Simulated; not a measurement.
# Al2CdS4: energy against strain

Al2CdS4 (I-4, 22.109 Å³/atom and stress up to 0.01 GPa in the relaxed cell, c along z) under a strain ε along a (axis x), the other axes held. PBEsol in a plane-wave DFT program (PAW, default set), 420 eV, 9×9×9 Γ-centred mesh, Fermi-Dirac smearing 0.05 eV; ions are relaxed, or left where forces stay under 0.02 eV/Å, within the symmetry of each cell.

Here s stands for strain and y for E less E0.

| strain (%) | E less E0 (meV/atom) |
|---|---|
| -1.50 | 0.94 |
| -0.75 | 0.23 |
| 0.00 | 0.00 |
| 0.75 | 0.23 |
| 1.50 | 0.91 |
| 3.00 | ? |

Fit y of the 5 rows that show it with a parabola. Least squares gives y = -0.001 - 0.0080·s + 0.4114·s². Residuals (row less fit): 0.003, -0.006, 0.001, 0.006, -0.003; standard error 0.007 (degrees of freedom: 2). Twice the quadratic coefficient over the volume, 2 × 0.4114 meV × 10⁴ × 0.1602 / 22.109 Å³, is the elastic constant C11 = 59.6 ± 0.5 GPa (± standard error of the fit, which holds the terms cut off).

**Question.** Estimate the missing y (s = 3.00); what did the run itself give?

**Answer.** y = -0.001 - 0.0080 × 3.00 + 0.4114 × 3.00² = 3.678 meV/atom. The calculation gives 3.60 meV/atom, 0.078 meV/atom below the prediction (2.2 % of the range of y with this row filled in). The row lies outside the fitted rows, so this is an extrapolation. From the scatter of the fitted rows alone, a prediction at this place has a standard error of 0.028 meV/atom, so the miss is 2.8 times that.

A polynomial of degree 3 through the 8 other runs of the series gives 3.59 there, so most of the miss is curvature that the fit leaves out. The start is an approximate cell with rounded lattice constants and positions, relaxed before straining; how it stands against other phases or cation orders wasn't checked. Rows are the converged runs of the series near zero and its far end; series whose fitted rows scatter by over a few per cent of the range, as at a crossing or softening among them, aren't shown in this form, nor equations of state whose B0' disagrees with the runs' pressures. Most that stay on the fit to the last digits aren't either.
